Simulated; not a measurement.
Consider this model of amorphous Cu$_{24}$Zr$_{24}$. The frame is taken from the quench, at a set temperature of 300 K (mean kinetic temperature of the stretch 283 K), run with the CHGNet potential and a short-range wall. The volume is set by the preparation, not predicted. It is a model cell: composition and starting density were chosen by hand, and all elements were melted together. Levels lie close to the Fermi energy in this frame, and no moments were tried. The stretch lasted under a few ps.

```yaml
crystal:
  lattice:
    - [9.49784, 0.00000, 0.00000]
    - [0.00000, 9.49784, 0.00000]
    - [0.00000, 0.00000, 9.49784]
  atoms:
    - { symbol: Cu, position: [0.52301, 0.38527, 0.65032] }
    - { symbol: Cu, position: [0.92018, 0.83849, 0.13471] }
    - { symbol: Cu, position: [0.33701, 0.31454, 0.99186] }
    - { symbol: Cu, position: [0.41203, 0.35963, 0.41533] }
    - { symbol: Cu, position: [0.72534, 0.19572, 0.75305] }
    - { symbol: Cu, position: [0.96087, 0.29173, 0.41443] }
    - { symbol: Cu, position: [0.00465, 0.21168, 0.69649] }
    - { symbol: Cu, position: [0.68914, 0.91954, 0.05084] }
    - { symbol: Cu, position: [0.02654, 0.60182, 0.08816] }
    - { symbol: Cu, position: [0.25627, 0.55007, 0.96559] }
    - { symbol: Cu, position: [0.49448, 0.48607, 0.19510] }
    - { symbol: Cu, position: [0.71719, 0.18212, 0.01165] }
    - { symbol: Cu, position: [0.66685, 0.68187, 0.18443] }
    - { symbol: Cu, position: [0.82684, 0.73235, 0.61120] }
    - { symbol: Cu, position: [0.42498, 0.13621, 0.63848] }
    - { symbol: Cu, position: [0.35881, 0.78666, 0.72585] }
    - { symbol: Cu, position: [0.10783, 0.92496, 0.29995] }
    - { symbol: Cu, position: [0.13440, 0.14201, 0.95502] }
    - { symbol: Cu, position: [0.25725, 0.09178, 0.16865] }
    - { symbol: Cu, position: [0.14384, 0.48675, 0.47396] }
    - { symbol: Cu, position: [0.18331, 0.76457, 0.51115] }
    - { symbol: Cu, position: [0.44790, 0.90748, 0.18418] }
    - { symbol: Cu, position: [0.35200, 0.58279, 0.58716] }
    - { symbol: Cu, position: [0.59237, 0.63204, 0.72085] }
    - { symbol: Zr, position: [0.09183, 0.65609, 0.75572] }
    - { symbol: Zr, position: [0.64511, 0.92755, 0.71115] }
    - { symbol: Zr, position: [0.24023, 0.35358, 0.72748] }
    - { symbol: Zr, position: [0.19990, 0.16509, 0.44874] }
    - { symbol: Zr, position: [0.81309, 0.67104, 0.92766] }
    - { symbol: Zr, position: [0.91108, 0.99691, 0.87744] }
    - { symbol: Zr, position: [0.70674, 0.91410, 0.34231] }
    - { symbol: Zr, position: [0.95056, 0.67311, 0.35371] }
    - { symbol: Zr, position: [0.17298, 0.84896, 0.01378] }
    - { symbol: Zr, position: [0.51608, 0.17711, 0.21514] }
    - { symbol: Zr, position: [0.48650, 0.72223, 0.97822] }
    - { symbol: Zr, position: [0.83662, 0.45047, 0.62258] }
    - { symbol: Zr, position: [0.77656, 0.41508, 0.22989] }
    - { symbol: Zr, position: [0.93507, 0.35843, 0.93917] }
    - { symbol: Zr, position: [0.45004, 0.06679, 0.91928] }
    - { symbol: Zr, position: [0.58629, 0.41343, 0.91881] }
    - { symbol: Zr, position: [0.91975, 0.12211, 0.20501] }
    - { symbol: Zr, position: [0.94691, 0.97841, 0.52817] }
    - { symbol: Zr, position: [0.18853, 0.00319, 0.71653] }
    - { symbol: Zr, position: [0.15019, 0.38192, 0.20020] }
    - { symbol: Zr, position: [0.40794, 0.92605, 0.45573] }
    - { symbol: Zr, position: [0.27967, 0.66402, 0.26255] }
    - { symbol: Zr, position: [0.60322, 0.61423, 0.44750] }
    - { symbol: Zr, position: [0.67957, 0.20793, 0.48590] }
```

All values below come from PBE, scalar-relativistic without spin-orbit coupling (plane waves to 420 eV, PAW). Sampling: one k-point at (1/4, 1/4, 1/4); Fermi-Dirac width 0.1 eV; no spin polarisation. One k-point is coarse where levels lie close to the Fermi energy, as here: forces can move by some tenths of an eV/Å on a denser mesh.

Question: What static pressure (without the ions' kinetic part) does the frame have on this sampling and cutoff?

Answer: 4.4 kbar

Question: Give the DFT forces beside those of the CHGNet potential, and the mean absolute difference of the components.

Answer: 
| atom | Fx | Fy | Fz | Fx CHGNet | Fy CHGNet | Fz CHGNet |
|---|---|---|---|---|---|---|
| Cu1 | 0.27 | 0.09 | -0.25 | 0.24 | -0.03 | -0.23 |
| Cu2 | -0.46 | 0.22 | 0.11 | -0.35 | 0.14 | 0.06 |
| Cu3 | -0.08 | -0.55 | 0.63 | -0.09 | -0.32 | 0.66 |
| Cu4 | -0.21 | 0.52 | 0.15 | -0.21 | 0.39 | 0.11 |
| Cu5 | 0.01 | 0.46 | 0.42 | 0.03 | 0.37 | 0.39 |
| Cu6 | -0.06 | 0.71 | 0.82 | -0.28 | 0.54 | 0.62 |
| Cu7 | -0.75 | 0.43 | -0.39 | -0.74 | 0.27 | -0.33 |
| Cu8 | -0.34 | 0.38 | -0.26 | -0.32 | 0.29 | -0.13 |
| Cu9 | 0.27 | -0.07 | -0.16 | 0.17 | -0.01 | -0.21 |
| Cu10 | 0.07 | 0.14 | 0.15 | -0.09 | 0.19 | 0.16 |
| Cu11 | -0.43 | -0.49 | -0.39 | -0.38 | -0.35 | -0.33 |
| Cu12 | -0.01 | -0.31 | 0.28 | -0.01 | -0.19 | 0.12 |
| Cu13 | 0.36 | 0.07 | -0.20 | 0.38 | 0.07 | -0.13 |
| Cu14 | -0.11 | 0.32 | 0.27 | 0.00 | 0.10 | 0.25 |
| Cu15 | 0.79 | 0.83 | -0.06 | 0.60 | 0.52 | 0.04 |
| Cu16 | 0.46 | 0.09 | 0.61 | 0.45 | 0.31 | 0.39 |
| Cu17 | 0.56 | -0.54 | 0.32 | 0.45 | -0.43 | 0.14 |
| Cu18 | 0.11 | 0.68 | 0.07 | 0.12 | 0.68 | 0.05 |
| Cu19 | -0.22 | 0.08 | 0.21 | -0.14 | 0.06 | 0.06 |
| Cu20 | -0.20 | -0.18 | 0.12 | -0.20 | -0.21 | 0.09 |
| Cu21 | -0.50 | 0.43 | 0.08 | -0.42 | 0.35 | 0.06 |
| Cu22 | -0.12 | -0.50 | -0.52 | -0.10 | -0.40 | -0.29 |
| Cu23 | 0.28 | -0.31 | -0.13 | 0.22 | -0.27 | -0.33 |
| Cu24 | 0.03 | 0.13 | 0.43 | 0.03 | 0.11 | 0.32 |
| Zr25 | -0.63 | -0.02 | -0.14 | -0.39 | 0.11 | -0.20 |
| Zr26 | -0.19 | -0.97 | -0.66 | -0.36 | -0.54 | -0.43 |
| Zr27 | 0.15 | 0.17 | -0.02 | 0.20 | 0.05 | 0.27 |
| Zr28 | -0.01 | 0.42 | -0.72 | 0.47 | 0.40 | -0.46 |
| Zr29 | -0.74 | -0.22 | -0.90 | -0.30 | -0.02 | -0.53 |
| Zr30 | -0.50 | -0.36 | -0.01 | -0.39 | -0.30 | -0.11 |
| Zr31 | -0.53 | 0.18 | 0.32 | -0.07 | -0.02 | 0.12 |
| Zr32 | -0.03 | -0.89 | 0.48 | -0.14 | -0.56 | 0.52 |
| Zr33 | 0.57 | 0.05 | 0.04 | 0.43 | 0.06 | -0.06 |
| Zr34 | 0.49 | 0.87 | -0.06 | 0.16 | 0.74 | 0.25 |
| Zr35 | -0.59 | 0.29 | -0.58 | -0.46 | -0.03 | -0.44 |
| Zr36 | 0.70 | 0.12 | 0.51 | 0.24 | 0.14 | 0.37 |
| Zr37 | 0.05 | 0.29 | -0.52 | 0.01 | 0.11 | -0.28 |
| Zr38 | 0.09 | 0.43 | -0.26 | 0.35 | 0.09 | -0.28 |
| Zr39 | 0.06 | 0.02 | -0.21 | -0.14 | -0.10 | -0.17 |
| Zr40 | 0.55 | -0.06 | 0.16 | 0.22 | -0.05 | 0.23 |
| Zr41 | 0.24 | -0.26 | -0.56 | 0.17 | -0.26 | -0.40 |
| Zr42 | -0.30 | 0.30 | 0.24 | -0.44 | 0.02 | 0.16 |
| Zr43 | 0.59 | -0.78 | 0.39 | 0.50 | -0.69 | 0.21 |
| Zr44 | -0.15 | -0.70 | 0.02 | 0.26 | -0.65 | 0.05 |
| Zr45 | 0.16 | -0.49 | 0.25 | 0.14 | -0.41 | 0.22 |
| Zr46 | 0.78 | -0.24 | 0.44 | 0.64 | 0.12 | 0.18 |
| Zr47 | -0.31 | -0.30 | 0.10 | -0.38 | -0.17 | -0.19 |
| Zr48 | -0.19 | -0.48 | -0.60 | -0.11 | -0.21 | -0.56 |
(forces in eV/Å)
Mean absolute difference 0.131 eV/Å against an r.m.s. DFT component of 0.41 eV/Å.
